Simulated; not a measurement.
## HgS under a change: S → W

Take HgS (space group P3_221, No. 154; a = 4.140 Å, c = 9.409 Å; made of chains) as the base.

Modification: W takes the place of S on all its sites, then cell and atoms are relaxed.

All numbers come from PBEsol (PAW; 420 eV plane waves; no spin-orbit coupling), earlier PAW set. Settings: 14×14×14 k-points, 0.05 eV Fermi–Dirac smearing, for the changed cell.

```
quantity                                   base          changed         shift
-----------------------------  ----------------  ---------------  ------------
volume per atom                        23.28 Å³         17.12 Å³      -6.16 Å³
density                              8.30 g/cm³      18.65 g/cm³  +10.35 g/cm³
space group                    P3_221 (No. 154)  Pm-3m (No. 221)             –
shortest interatomic distance           2.386 Å          2.812 Å      +0.426 Å
band gap                                1.23 eV             zero             –
```

Final structure:

```
HgW
1.0
    3.24707     0.00000     0.00000
    0.00000     3.24707     0.00000
    0.00000     0.00000     3.24707
Hg W
1 1
Cartesian
  0.00000   0.00000   0.00000
  1.62353   1.62353   1.62353
```

Cost of the whole job for the changed cell (relaxation, final SCF and bands): very roughly 6 core-minutes.

Spin-orbit coupling, missing from the scalar runs, can matter with Hg. Stability against distortions was not tested. As relaxed here, HgW is a hypothetical phase, not in the database extracts checked. The final runs are not spin-polarised. No dispersion term is included in the PBEsol runs.
